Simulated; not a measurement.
Surface: beta-cristobalite SiO2(111) with single silanols, 2x2 cell, lowest Si atoms H-capped and held; cell 10.3 x 10.3 Å at 60°; in-plane lattice constant set by hand; about 7 Å thick over the host's atoms, 24 atoms held. Method: PBE-D3(BJ) (plane waves to 420 eV, PAW). Sampling: 1x1x1 k points. The slab states were run without spin polarisation. Slab thickness, cell and mesh are as stated and are not converged limits. All energies are electronic energies at 0 K, without vibrations. Each state was relaxed from one prepared geometry.

End state of this step: H2O attacks the fragment of TMB (twice exchanged) and alkane forms. Atoms near the product:

```
atom     x (Å)  y (Å)   z (Å)
------  ------  -----  ------
Si(8)   10.572  8.722   7.698
Si(12)   7.948  4.081   7.530
Si(13)  10.473  5.710   6.640
O(35)   10.848  7.217   7.126
O(41)    9.196  5.124   7.473
O(50)    8.229  3.088   8.846
O(52)   12.770  3.907   9.229
H(53)   12.164  4.496   9.704
O(54)   10.392  8.712   9.323
H(55)   11.182  9.018   9.804
B(a0)    8.535  1.785   9.294
C(a5)   10.365  5.491  10.964
H(a6)    9.633  5.562  11.776
H(a7)   10.121  4.614  10.352
H(a8)   11.362  5.389  11.413
O(c0)    7.820  1.339  10.392
H(c1)   10.317  6.400  10.354
H(c2)    7.243  2.049  10.715
```

Q: What energy does it take to move CH4 into the gas, one a cell, with the surface relaxed behind it, and what are its closest contacts before it leaves?

A: 0.19 eV. Its closest contacts to the rest of the cell: H(a8)...H(53) 2.09 Å, H(a7)...H(53) 2.15 Å, C(a5)...H(53) 2.41 Å.

Here TMB is trimethylboron. The cristobalite slab is an idealised model of a hydroxylated silica surface, not a relaxed bulk phase.
